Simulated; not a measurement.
Cell and atoms of amorphous Al48O80 on silicon (111): The first 64 atoms are the crystal; the cell repeats, so the film has two interfaces. The lateral cell is the crystal's; the film's thickness and make-up were set by hand, and it can trade atoms with the crystal's faces. Levels at the Fermi energy are partly filled.

The film was packed at random, melted and quenched on the CHGNet potential while the crystal's atoms were held, annealed with the faces free, and all was then relaxed with DFT. O atoms were pushed apart under 1.9 Å during the dynamics, to hinder bonds among them. The hot cell started wider than the set density and was brought back towards it in steps. It is the lowest in DFT energy of 8 quenches. It is a model cell: composition and starting density were chosen by hand. No dispersion term was used.

```yaml
crystal:
  lattice:
    - [7.73575, 0.00000, 0.00000]
    - [0.00000, 13.39871, 0.00000]
    - [0.00000, 0.00000, 26.29522]
  atoms:
    - { symbol: Si, position: [0.23287, 0.08744, 0.98645] }
    - { symbol: Si, position: [0.96930, 0.32891, 0.99916] }
    - { symbol: Si, position: [0.31153, 0.54672, 0.02001] }
    - { symbol: Si, position: [0.03142, 0.73448, 0.00401] }
    - { symbol: Si, position: [0.75718, 0.04292, 0.97647] }
    - { symbol: Si, position: [0.46481, 0.30624, 0.00927] }
    - { symbol: Si, position: [0.78368, 0.54210, 0.99862] }
    - { symbol: Si, position: [0.50565, 0.80608, 0.00929] }
    - { symbol: Si, position: [0.01346, 0.90168, 0.01364] }
    - { symbol: Si, position: [0.19468, 0.23571, 0.03404] }
    - { symbol: Si, position: [0.02855, 0.48116, 0.04061] }
    - { symbol: Si, position: [0.29301, 0.71323, 0.04814] }
    - { symbol: Si, position: [0.53817, 0.01093, 0.06078] }
    - { symbol: Si, position: [0.72839, 0.28158, 0.04839] }
    - { symbol: Si, position: [0.55982, 0.46086, 0.04629] }
    - { symbol: Si, position: [0.74271, 0.70191, 0.03132] }
    - { symbol: Si, position: [0.00632, 0.97910, 0.13059] }
    - { symbol: Si, position: [0.24548, 0.23253, 0.12617] }
    - { symbol: Si, position: [0.01497, 0.48839, 0.13088] }
    - { symbol: Si, position: [0.27004, 0.73635, 0.13680] }
    - { symbol: Si, position: [0.51324, 0.99885, 0.14644] }
    - { symbol: Si, position: [0.74797, 0.24105, 0.13554] }
    - { symbol: Si, position: [0.51699, 0.48215, 0.13361] }
    - { symbol: Si, position: [0.75774, 0.73127, 0.12554] }
    - { symbol: Si, position: [0.00083, 0.14834, 0.15860] }
    - { symbol: Si, position: [0.26112, 0.39895, 0.15866] }
    - { symbol: Si, position: [0.01018, 0.65478, 0.16174] }
    - { symbol: Si, position: [0.25841, 0.90646, 0.16296] }
    - { symbol: Si, position: [0.49564, 0.16544, 0.16831] }
    - { symbol: Si, position: [0.76704, 0.40625, 0.16486] }
    - { symbol: Si, position: [0.51689, 0.64798, 0.16237] }
    - { symbol: Si, position: [0.75921, 0.89744, 0.16128] }
    - { symbol: Si, position: [0.01015, 0.14854, 0.25003] }
    - { symbol: Si, position: [0.26358, 0.39958, 0.24947] }
    - { symbol: Si, position: [0.00834, 0.65251, 0.25333] }
    - { symbol: Si, position: [0.24815, 0.90606, 0.25239] }
    - { symbol: Si, position: [0.50307, 0.15605, 0.25760] }
    - { symbol: Si, position: [0.76020, 0.40478, 0.25369] }
    - { symbol: Si, position: [0.51145, 0.64781, 0.25221] }
    - { symbol: Si, position: [0.75756, 0.90168, 0.25086] }
    - { symbol: Si, position: [0.25629, 0.06923, 0.28818] }
    - { symbol: Si, position: [0.00950, 0.31719, 0.27590] }
    - { symbol: Si, position: [0.25830, 0.56410, 0.28175] }
    - { symbol: Si, position: [0.00230, 0.82007, 0.28314] }
    - { symbol: Si, position: [0.75946, 0.07007, 0.28130] }
    - { symbol: Si, position: [0.51205, 0.32101, 0.28505] }
    - { symbol: Si, position: [0.76126, 0.56819, 0.28565] }
    - { symbol: Si, position: [0.50010, 0.81884, 0.27282] }
    - { symbol: Si, position: [0.26400, 0.07127, 0.38168] }
    - { symbol: Si, position: [0.01482, 0.31979, 0.36408] }
    - { symbol: Si, position: [0.25839, 0.56544, 0.37323] }
    - { symbol: Si, position: [0.99103, 0.81846, 0.37261] }
    - { symbol: Si, position: [0.77184, 0.07412, 0.37268] }
    - { symbol: Si, position: [0.50804, 0.31880, 0.37500] }
    - { symbol: Si, position: [0.75038, 0.56877, 0.37629] }
    - { symbol: Si, position: [0.49661, 0.81699, 0.35962] }
    - { symbol: Si, position: [0.01149, 0.98289, 0.40638] }
    - { symbol: Si, position: [0.24938, 0.24482, 0.40648] }
    - { symbol: Si, position: [0.00363, 0.48076, 0.40070] }
    - { symbol: Si, position: [0.25001, 0.73624, 0.39447] }
    - { symbol: Si, position: [0.52830, 0.97837, 0.39650] }
    - { symbol: Si, position: [0.77492, 0.24400, 0.40316] }
    - { symbol: Si, position: [0.50624, 0.47993, 0.40702] }
    - { symbol: Si, position: [0.73069, 0.73759, 0.39825] }
    - { symbol: Al, position: [0.20347, 0.46182, 0.70433] }
    - { symbol: Al, position: [0.44904, 0.10507, 0.81710] }
    - { symbol: Al, position: [0.38274, 0.92528, 0.55621] }
    - { symbol: Al, position: [0.69285, 0.73861, 0.65999] }
    - { symbol: Al, position: [0.44651, 0.36521, 0.51220] }
    - { symbol: Al, position: [0.55549, 0.62755, 0.55721] }
    - { symbol: Al, position: [0.41780, 0.98181, 0.90944] }
    - { symbol: Al, position: [0.98260, 0.36066, 0.88999] }
    - { symbol: Al, position: [0.26717, 0.86657, 0.82277] }
    - { symbol: Al, position: [0.76180, 0.95465, 0.50174] }
    - { symbol: Al, position: [0.35551, 0.88487, 0.68342] }
    - { symbol: Al, position: [0.87538, 0.81362, 0.82980] }
    - { symbol: Al, position: [0.03320, 0.44820, 0.79663] }
    - { symbol: Al, position: [0.74070, 0.80275, 0.93931] }
    - { symbol: Al, position: [0.83727, 0.57558, 0.90198] }
    - { symbol: Al, position: [0.06969, 0.84958, 0.62299] }
    - { symbol: Al, position: [0.20216, 0.66783, 0.93212] }
    - { symbol: Al, position: [0.56967, 0.31346, 0.62213] }
    - { symbol: Al, position: [0.86070, 0.72181, 0.54533] }
    - { symbol: Al, position: [0.76728, 0.95106, 0.60547] }
    - { symbol: Al, position: [0.20389, 0.06096, 0.73596] }
    - { symbol: Al, position: [0.56956, 0.06379, 0.69479] }
    - { symbol: Al, position: [0.56863, 0.79376, 0.47465] }
    - { symbol: Al, position: [0.34772, 0.62917, 0.65884] }
    - { symbol: Al, position: [0.55598, 0.92204, 0.77855] }
    - { symbol: Al, position: [0.26393, 0.45095, 0.58829] }
    - { symbol: Al, position: [0.76346, 0.30596, 0.73216] }
    - { symbol: Al, position: [0.20082, 0.24530, 0.65457] }
    - { symbol: Al, position: [0.10789, 0.24282, 0.77848] }
    - { symbol: Al, position: [0.01116, 0.99085, 0.90013] }
    - { symbol: Al, position: [0.97361, 0.54231, 0.51601] }
    - { symbol: Al, position: [0.72537, 0.20362, 0.52277] }
    - { symbol: Al, position: [0.37157, 0.43891, 0.91853] }
    - { symbol: Al, position: [0.91231, 0.87384, 0.71981] }
    - { symbol: Al, position: [0.07926, 0.30359, 0.48374] }
    - { symbol: Al, position: [0.52764, 0.70177, 0.84835] }
    - { symbol: Al, position: [0.64974, 0.50482, 0.69187] }
    - { symbol: Al, position: [0.82931, 0.63934, 0.76496] }
    - { symbol: Al, position: [0.84669, 0.07271, 0.78147] }
    - { symbol: Al, position: [0.62969, 0.32375, 0.84784] }
    - { symbol: Al, position: [0.47983, 0.48145, 0.79381] }
    - { symbol: Al, position: [0.04758, 0.05443, 0.52964] }
    - { symbol: Al, position: [0.25284, 0.72392, 0.48603] }
    - { symbol: Al, position: [0.32113, 0.17485, 0.55111] }
    - { symbol: Al, position: [0.97643, 0.59841, 0.62701] }
    - { symbol: Al, position: [0.81711, 0.17088, 0.63738] }
    - { symbol: Al, position: [0.75006, 0.14541, 0.88915] }
    - { symbol: Al, position: [0.17626, 0.65532, 0.82960] }
    - { symbol: O, position: [0.73631, 0.24927, 0.58685] }
    - { symbol: O, position: [0.79858, 0.90138, 0.78336] }
    - { symbol: O, position: [0.34660, 0.84086, 0.50622] }
    - { symbol: O, position: [0.48538, 0.34366, 0.94995] }
    - { symbol: O, position: [0.49545, 0.40513, 0.57687] }
    - { symbol: O, position: [0.31840, 0.72453, 0.88180] }
    - { symbol: O, position: [0.10832, 0.18903, 0.52313] }
    - { symbol: O, position: [0.29290, 0.09385, 0.92706] }
    - { symbol: O, position: [0.00187, 0.45206, 0.46664] }
    - { symbol: O, position: [0.67566, 0.68470, 0.90620] }
    - { symbol: O, position: [0.98685, 0.97945, 0.47189] }
    - { symbol: O, position: [0.76620, 0.59331, 0.65500] }
    - { symbol: O, position: [0.82852, 0.86058, 0.65102] }
    - { symbol: O, position: [0.88622, 0.20413, 0.76836] }
    - { symbol: O, position: [0.66124, 0.72869, 0.59076] }
    - { symbol: O, position: [0.86561, 0.46662, 0.85842] }
    - { symbol: O, position: [0.45793, 0.73955, 0.67623] }
    - { symbol: O, position: [0.42550, 0.52182, 0.69013] }
    - { symbol: O, position: [0.22273, 0.37082, 0.53002] }
    - { symbol: O, position: [0.08278, 0.32985, 0.82814] }
    - { symbol: O, position: [0.04373, 0.62904, 0.88666] }
    - { symbol: O, position: [0.82699, 0.73872, 0.71927] }
    - { symbol: O, position: [0.37450, 0.58282, 0.59417] }
    - { symbol: O, position: [0.12388, 0.97536, 0.97414] }
    - { symbol: O, position: [0.56562, 0.89185, 0.05016] }
    - { symbol: O, position: [0.60939, 0.06931, 0.76515] }
    - { symbol: O, position: [0.98014, 0.94764, 0.57685] }
    - { symbol: O, position: [0.78028, 0.81862, 0.50693] }
    - { symbol: O, position: [0.47516, 0.81113, 0.81052] }
    - { symbol: O, position: [0.80696, 0.08216, 0.52745] }
    - { symbol: O, position: [0.03415, 0.17569, 0.62997] }
    - { symbol: O, position: [0.46614, 0.67283, 0.50008] }
    - { symbol: O, position: [0.34149, 0.56302, 0.95418] }
    - { symbol: O, position: [0.00822, 0.72389, 0.60121] }
    - { symbol: O, position: [0.03187, 0.58440, 0.78559] }
    - { symbol: O, position: [0.51147, 0.45475, 0.46955] }
    - { symbol: O, position: [0.30357, 0.94569, 0.76738] }
    - { symbol: O, position: [0.09123, 0.78170, 0.80949] }
    - { symbol: O, position: [0.29923, 0.87718, 0.61362] }
    - { symbol: O, position: [0.26884, 0.44271, 0.76837] }
    - { symbol: O, position: [0.59050, 0.94119, 0.45645] }
    - { symbol: O, position: [0.60725, 0.94374, 0.55939] }
    - { symbol: O, position: [0.49381, 0.43129, 0.86025] }
    - { symbol: O, position: [0.62023, 0.35371, 0.78114] }
    - { symbol: O, position: [0.34440, 0.04098, 0.68289] }
    - { symbol: O, position: [0.83544, 0.26323, 0.46978] }
    - { symbol: O, position: [0.77128, 0.59266, 0.53544] }
    - { symbol: O, position: [0.70393, 0.07580, 0.03380] }
    - { symbol: O, position: [0.04835, 0.51048, 0.57917] }
    - { symbol: O, position: [0.66987, 0.20382, 0.68875] }
    - { symbol: O, position: [0.37893, 0.03846, 0.02370] }
    - { symbol: O, position: [0.38436, 0.22351, 0.61304] }
    - { symbol: O, position: [0.21456, 0.38213, 0.64831] }
    - { symbol: O, position: [0.12535, 0.85092, 0.69065] }
    - { symbol: O, position: [0.57064, 0.91775, 0.70780] }
    - { symbol: O, position: [0.51188, 0.86130, 0.94860] }
    - { symbol: O, position: [0.01295, 0.96267, 0.06707] }
    - { symbol: O, position: [0.13220, 0.58330, 0.67523] }
    - { symbol: O, position: [0.20669, 0.21458, 0.71874] }
    - { symbol: O, position: [0.49722, 0.23044, 0.51304] }
    - { symbol: O, position: [0.50502, 0.98959, 0.84570] }
    - { symbol: O, position: [0.90932, 0.09845, 0.94219] }
    - { symbol: O, position: [0.05606, 0.66727, 0.50648] }
    - { symbol: O, position: [0.88864, 0.06524, 0.84916] }
    - { symbol: O, position: [0.67659, 0.38069, 0.67326] }
    - { symbol: O, position: [0.61320, 0.05747, 0.93186] }
    - { symbol: O, position: [0.98115, 0.01652, 0.73292] }
    - { symbol: O, position: [0.81891, 0.92494, 0.98337] }
    - { symbol: O, position: [0.15650, 0.41908, 0.91606] }
    - { symbol: O, position: [0.56131, 0.19379, 0.85166] }
    - { symbol: O, position: [0.20683, 0.93438, 0.87803] }
    - { symbol: O, position: [0.86720, 0.87097, 0.89093] }
    - { symbol: O, position: [0.71432, 0.05362, 0.64126] }
    - { symbol: O, position: [0.28239, 0.04330, 0.54503] }
    - { symbol: O, position: [0.80516, 0.27615, 0.88718] }
    - { symbol: O, position: [0.75370, 0.70341, 0.81873] }
    - { symbol: O, position: [0.23528, 0.13069, 0.79839] }
    - { symbol: O, position: [0.67544, 0.54147, 0.75659] }
    - { symbol: O, position: [0.96682, 0.39367, 0.73519] }
    - { symbol: O, position: [0.39794, 0.60446, 0.81555] }
```

Level of theory: PBE, scalar-relativistic without spin-orbit coupling (plane waves to 420 eV, PAW). Sampling: a 3×2×1 Γ-centred mesh; Fermi-Dirac width 0.05 eV; no spin polarisation. On the 2D mesh stress components reach 0.9 GPa and force components 0.32 eV/Å. The crystal spans z = 25.7 to 10.7 Å across the cell's face (c = 26.3 Å).

Cooling (nominally 610 K/ps over its main leg) ran many orders faster than in experiment, which tends to leave more defects and strain. A cell of this size samples the disorder only roughly.

log10 of the states by slice (weights in the atoms' Voronoi cells, binned by the atoms' height, so slices without atoms read 0 throughout; states per eV and 1 Å slice, plus 0.01; Gaussian width 0.15 eV), x = z in Å, y = E - EF in eV:

```
|88099099099477666756666777|
|88088088088377666756566777|
|88088088088477566656555667|
|88088088088477555645555667|
|88088088088476555645455667|
|87088088088466555545445667|
|87088088088466454544444666|
|77088088088366444434334566|
|77088077077366443423334566|
|87077077077255333322233566|
|76066066066244222211122455|
|55044044033021000000000233|
|54033011011000000000001243|
|54033033033010000000000233|
|55065066066144100000001526|
|66076077077255210000012637|
|77077077078265210000001446|
|77077078088265211000012557|
|88088088088365110000113557|
|88088088088365210000123567|
|88088088088465211000123566|
|87089088098465221001133666|
|88089099098465222214254766|
|88088099098466334556466876|
|88088088088467566787687877|
|87088088088478687889798887|
|87088088088478787989888887|
|87088088088578888989888887|
|87088088087579898989899887|
|88088088077579898989899887|
|88077077077689898989899997|
|88077077077699998989899998|
|88077067077799998989899997|
|88077077077689898989899997|
|88077077077689898989899997|
```
Scale: ten equal steps from -2.000 (start of '0') to 1.066 (end of '9'), in the order '0123456789'; x runs from 0.506 to 25.8, y from -6.00 (bottom) to 2.50 (top).

The cell has no gap on this mesh: the Fermi energy lies at the lower edge of the crystal's upper band, whose states run through the inner silicon slices. The slices at the interfaces also hold states inside the crystal's gap. No band offsets are read from this model.
